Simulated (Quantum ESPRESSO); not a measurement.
One base run on Cr (Im-3m, 1 atom in the cell) and variants with one or two settings moved

```yaml
crystal:
  lattice:
    - [1.44835, 1.44835, 1.44835]
    - [-1.44835, 1.44835, 1.44835]
    - [-1.44835, -1.44835, 1.44835]
  atoms:
    - { symbol: Cr, position: [0.00000, 0.00000, 0.00000], spin: 3.0 }
```
(The spins are starting values, not results.)

Base run A: PBE, GBRV 1.5 ultrasoft (PBE) pseudopotentials (Quantum ESPRESSO), self-consistent single point.

Its settings: ecutwfc = 50 Ry; ecutrho = 400 Ry; occupations = smearing; smearing = fermi-dirac; degauss = 0.0099958 Ry; nspin = 2; potentials = {Cr: cr_pbe_v1.5.uspp.F.UPF}; K_POINTS = automatic 11 11 11 0 0 0; conv_thr = 1e-10 Ry; mixing_beta = 0.2.

The starting cell was generated: these elements placed on a structure prototype, without a prior relaxation; it need not be a known phase or ordering of this composition. Its lattice was rescaled by a random factor within 2.5 % of one. The starting moments vanished: the run ended non-magnetic, which need not be the lowest state. In the base run, with a pressure of about -11 GPa the cell is away from its equilibrium volume at this level.

ΔF is the free energy per atom less that of run A. A dash stands where there is no value to compare (another energy zero or no entropy term, no result, no spin, no clean gap, or a mesh too coarse for one). Absolute energies have different zeros for different potentials, functionals, Hubbard and dispersion terms and are not compared across them.

Run A gave: pressure (GPa) -11.37; k-points 56.

Runs:
- B: K_POINTS: automatic 11 11 11 0 0 0 → automatic 4 4 4 0 0 0
- C: input_dft: default → rpbe [RPBE]
- D: K_POINTS: automatic 11 11 11 0 0 0 → automatic 9 9 9 1 1 1
- E: nosym: default → true
- F: parallel starting moments (0.75 μB)
- G: ecutrho: 400 Ry → 200 Ry
- H: ecutwfc: 50 Ry → 45 Ry; ecutrho: 400 Ry → 360 Ry
- I: diago_david_ndim: default → 4
- J: mixing_ndim: default → 20
- K: ecutwfc: 50 Ry → 65 Ry; ecutrho: 400 Ry → 520 Ry (the cutoffs for SSSP 1.1.2 precision, whose Cr potential is the same file as in A, so only the cutoffs change; ΔF is not listed, though the energy zero is the same)

Problem. What does run D change against A?

Solution. The free energy rises by 6.2 meV/atom and the pressure moves little (-11.37 to -11.36 GPa).

Problem. What does run H change against A?

Solution. The free energy rises by 1.3 meV/atom and the pressure moves little (-11.37 to -11.45 GPa).

```tsv
run	ΔF (meV/atom)	pressure (GPa)	k-points
A	0.00	-11.37	56
B	52.5	-12.22	8
C	–	-6.56	56
D	6.2	-11.36	35
E	0.00	-11.36	666
F	0.00	-11.36	56
G	-0.29	-11.38	56
H	1.31	-11.45	56
I	0.00	-11.37	56
J	0.00	-11.36	56
K	–	-11.45	56
```
